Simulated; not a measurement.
## Carrier properties of SrTiO3 under load (space group I4/mcm)

Data:

```
SrTiO3
1.0
   -2.75474     2.75474     3.91667
    2.75474    -2.75474     3.91667
    2.75474     2.75474    -3.91667
Sr Ti O
2 2 6
Cartesian
  0.00000   2.75474   1.95834
  2.75474   0.00000   1.95834
  0.00000   0.00000   0.00000
  0.00000   0.00000   3.91667
 -1.24983   1.50491   3.91667
  4.00456   1.24983   0.00000
  1.24983   1.50491   0.00000
  1.50491   1.24983   3.91667
  0.00000   0.00000   5.87501
  0.00000   0.00000   1.95834
```

Method: PBEsol, rigid bands (plane waves, PAW, scalar-relativistic). Condition of this run: hydrostatic pressure -2 GPa (the target of the relaxation). Cell: cell and atoms relaxed with PBEsol, then loaded as said.

The band gap comes out as 1.94 eV. The electron conductivity mass (300 K, dilute) comes out as 0.75 (x), 0.75 (y), 0.56 (z) mₑ. The hole conductivity mass (300 K, dilute) is 2.6 (x), 2.6 (y), 1.15 (z) mₑ and the effective density of states N_c (300 K) comes out as 8.3e19 cm⁻³. The effective density of states N_v (300 K) is 3.9e20 cm⁻³ and the density-of-states mass, electrons is 2.2 mₑ. The density-of-states mass, holes is 6.3 mₑ, the Seebeck coefficient, n-type 1e19 cm⁻³, 300 K comes out as -411 μV/K and the best n-type power factor at 300 K for τ = 10 fs (best axis; densities from 1e16 to 1e21 cm⁻³ tried, whether or not they can be reached) comes out as 27 μW/(cm·K²) at 3e20 cm⁻³. The Seebeck coefficient, p-type 1e19 cm⁻³, 300 K is 527 μV/K.

Rigid bands; masses and Seebeck coefficients take one relaxation time τ for all states and one kind of carrier; polarons and phonon drag are left out. Spin-orbit coupling is left out; where it splits the top of the valence band, N_v and the p-type Seebeck coefficient come out somewhat high without it.

SrTiO3 under load (space group I4/mcm) is not the form stable at room temperature and pressure; it is a metastable, high-pressure, high- or low-temperature or hypothetical form.
